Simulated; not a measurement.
# Li on the 1x1 (111) surface of fcc Cu, one in a 1x1 cell, started at the site 'bridge Cu-Cu (span 2.6 Å)'

Method: PBE (plane waves to 420 eV, PAW).

Slab: 5 atoms, 6.2 Å thick at the start under the adsorbate (thin: gaps and levels are the slab's own); k 12x12x1, smearing 0.1 eV, dipole-corrected; 2 atoms held, the rest relaxed; held to the start's symmetry, so lower structures may exist; no spin, no spin-orbit, no U, no dispersion correction. At the end it is bonded to 3 Cu. In PBE it is, or lies within 0.03 eV of, the lowest of the starts that converged.

```json
{
  "adsorption energy against an atom of bcc Li": "-0.068 eV",
  "work_function_of_the_top_face": "4.09 eV",
  "change_of_the_work_function": "-0.69 eV",
  "change_of_the_step_from_the_bottom_to_the_top_vacuum_level_against_the_clean_slab": "-0.70 eV",
  "energy_released_by_relaxation": "0.079 eV",
  "height of the binding atom over the mean of the host atoms within 0.3 Å of the top one": "2.080 Å",
  "shortest distance from the binding atom to each of the upper three Cu layers": "Cu at 2.55 Å, Cu at 4.43 Å, Cu at 6.26 Å",
  "largest_move_of_a_host_atom": "0.05 Å",
  "note": "in the relaxation the adsorbate left its starting site by 0.7 Å",
  "cost": "roughly 3 core-minutes"
}
```

A negative adsorption energy means that the adsorbate is more stable on the surface than in its reference.
